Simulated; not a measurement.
The slab is wurtzite AlN(10-10), 3x2 cell, 3 double layers, lowest double layer fixed; cell 9.3 x 10.0 Å; about 6 Å thick over the host's atoms, 24 atoms held. The numbers are results of PBE-D3(BJ) (plane waves to 420 eV, PAW), not measurements. k mesh 1 x 1 x 1. The slab states were run without spin polarisation. Results hold for this slab, coverage and mesh. Energies are static: no zero-point or thermal part. Each state was relaxed from one prepared geometry.

One SiH3CH3 a cell is brought to wurtzite AlN(10-10). Relaxed result near the molecule:

```
atom    x (Å)   y (Å)   z (Å)
------  -----  ------  ------
N(12)   0.012   6.837   7.233
Al(14)  1.560   7.424   6.437
N(15)   1.565   9.319   6.361
N(24)   3.114  11.824   7.214
Al(25)  3.109  10.043   7.099
N(36)   3.113   6.837   7.232
Al(38)  4.671   7.423   6.446
N(39)   4.659   9.319   6.373
N(60)   6.223   6.834   7.224
Si(c0)  3.388   8.362   9.859
C(c1)   1.997   7.184  10.269
H(c2)   1.318   7.058   9.414
H(c3)   2.416   6.200  10.520
H(c4)   1.432   7.551  11.136
H(c5)   3.655   9.272  11.021
H(c6)   2.914   9.415   8.846
H(c7)   4.689   7.825   9.383
```

Q: What is the adsorption energy against the free SiH3CH3 and the slab before, and how much of it is dispersion?

A: -0.78 eV (negative: bound); the D3 term gives -0.47 eV of it. Bonds to the surface: Al(25)-H(c6) 1.87 Å.

This adsorbed start lies 0.06 eV over the lowest one found with the same atoms.
